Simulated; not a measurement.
Band offset of InP/InP0.75As0.25 (0001) on InP by the potential line-up, from a (0001) superlattice of 6 layers of InP and 6 of InP0.75As0.25 (both in the wurtzite type), in-plane lattice that of InP; the cell holds In48P42As6 (InP held in this type, which need not be the stable form; the alloy is one fixed pattern in a 16-atom cell, repeated, and so ordered). Offsets are the edge of InP0.75As0.25 less that of InP.

Methods: PBE (plane waves to 420 eV, PAW); HSE06 (plane waves to 420 eV, PAW). Geometries and values that name no level are of the first. Scalar-relativistic, without spin–orbit coupling; PBE gaps are too small against experiment. Its k-point mesh 4×4×1, Fermi–Dirac width 0.01 eV. HSE06 ran on meshes of its own (6×6×3, 3×3×3); its edges and gaps are taken over the mesh and over extra points off it, mostly where PBE has its edges.

```json
[
 {"quantity (eV)": "valence edge over the bulk's mean potential (HSE06)", "InP": "2.850", "InP0.75As0.25": "2.667"},
 {"quantity (eV)": "conduction edge over the same (HSE06)", "InP": "4.101", "InP0.75As0.25": "3.613"}
]
```

In the superlattice the mean electrostatic potential energy in InP0.75As0.25 lies +0.381 eV against that in InP (PBE).

### Question
Work out the offsets and the type of alignment.

### Answer
Valence: 2.667 − (2.850) + (+0.381) = +0.20 eV. Conduction: 3.613 − (4.101) + (+0.381) = -0.11 eV. The junction is type I (straddling).
